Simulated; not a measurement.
Starting geometry of a relaxation of a model of amorphous Si24O36N8, as a machine-learned potential (CHGNet) and a short ab initio anneal left it, thermal displacements included (the thermostat lags, so the frame can be far hotter than the set 300 K). It is a model cell: composition and starting density were chosen by hand, and all elements were melted together.

```
N2O9Si6
1.0
    9.85370     0.00000     0.00000
    0.00000     9.85370     0.00000
    0.00000     0.00000     9.85370
Si O N
24 36 8
Direct
  0.97181   0.08859   0.83025
  0.81775   0.06254   0.09318
  0.37101   0.52737   0.15776
  0.65678   0.53771   0.10214
  0.40858   0.08095   0.66045
  0.66089   0.11383   0.50799
  0.46844   0.30943   0.34504
  0.23770   0.25717   0.82060
  0.62020   0.83766   0.14347
  0.76328   0.29048   0.25194
  0.14796   0.02143   0.16460
  0.94474   0.57402   0.57693
  0.69267   0.77116   0.57834
  0.50104   0.84584   0.84868
  0.14328   0.56477   0.79353
  0.32014   0.27976   0.07275
  0.20921   0.65890   0.54869
  0.48674   0.63116   0.39915
  0.98045   0.87557   0.58107
  0.50526   0.92928   0.38132
  0.92094   0.28449   0.60327
  0.25660   0.75184   0.00739
  0.29589   0.08781   0.38878
  0.96357   0.11451   0.41846
  0.94278   0.23389   0.77207
  0.23357   0.16150   0.14063
  0.38835   0.73920   0.88506
  0.31692   0.68321   0.13631
  0.41058   0.01206   0.26212
  0.94139   0.95073   0.44237
  0.11121   0.14597   0.89564
  0.76022   0.21328   0.10685
  0.73826   0.95095   0.18103
  0.14168   0.03194   0.33244
  0.14659   0.39859   0.83093
  0.91217   0.21910   0.30432
  0.50336   0.51017   0.05627
  0.44544   0.28231   0.17971
  0.41886   0.97741   0.78555
  0.19635   0.89459   0.06097
  0.56034   0.88701   0.99660
  0.97765   0.55913   0.73368
  0.67847   0.69725   0.07161
  0.26483   0.43363   0.07727
  0.62001   0.79527   0.72839
  0.30206   0.19300   0.67953
  0.85829   0.43147   0.56054
  0.55556   0.16990   0.62532
  0.27262   0.59895   0.68402
  0.32743   0.68487   0.44759
  0.12774   0.80929   0.57454
  0.98699   0.97338   0.71334
  0.59698   0.64059   0.52654
  0.82884   0.04960   0.92247
  0.09184   0.56121   0.47975
  0.04542   0.21994   0.51747
  0.14229   0.64234   0.93051
  0.81672   0.13423   0.55052
  0.98233   0.02716   0.11434
  0.36970   0.24451   0.92261
  0.65529   0.94093   0.47270
  0.33724   0.25071   0.42805
  0.36800   0.99301   0.50157
  0.63914   0.24751   0.38276
  0.85568   0.73320   0.57005
  0.44692   0.50126   0.31029
  0.77504   0.45073   0.18796
  0.54170   0.78835   0.28216
```

These are PBE, scalar-relativistic without spin-orbit coupling (plane waves to 420 eV, PAW) values and carry that method's errors. Sampling: the zone centre alone; Fermi-Dirac width 0.02 eV; no spin polarisation. The cell may change its volume and shape.

Bonds are counted up to Si-Si 2.60 Å, Si-O 1.96 Å, Si-N 2.20 Å, O-O 1.58 Å, O-N 1.64 Å, N-N 1.70 Å. Two cations that share two anions don't count as bonded, nor two that share one unless they lie closer than Si-Si 2.38 Å.

Q: What does the relaxation do?

A: The energy falls by 185 meV/atom in 13 steps, and the largest force component goes from 5.82 to 0.030 eV/Å. The run converged. The volume changes by +2.7 %, to 983.0 Å³ (the energy change holds a step of up to some meV/atom where a fresh plane-wave basis is taken at the new cell). Stress components of up to 0.1 GPa stay. Mean coordination at one set of cut-offs (metal atoms count anions alone where O, N, F or Cl are present): Si 3.96 to 4.00, O 2.03 to 2.03, N 2.75 to 2.88. A later run seeded with moments lost them.

Q: Which 12 atoms move most, and how (Å, apart from the cell's own change and a common shift)?

A: 
```csv
atom,dx,dy,dz
N66,0.55,0.02,-0.35
O54,0.41,-0.45,0.11
O38,0.32,-0.26,-0.31
O58,-0.30,0.40,0.12
O37,0.37,-0.18,-0.29
O59,0.07,-0.23,0.43
O42,0.03,0.40,0.27
O43,0.17,-0.26,0.34
O25,-0.46,-0.03,0.03
Si3,0.35,-0.06,-0.30
N62,0.03,0.29,-0.36
Si2,0.23,-0.39,-0.01
```
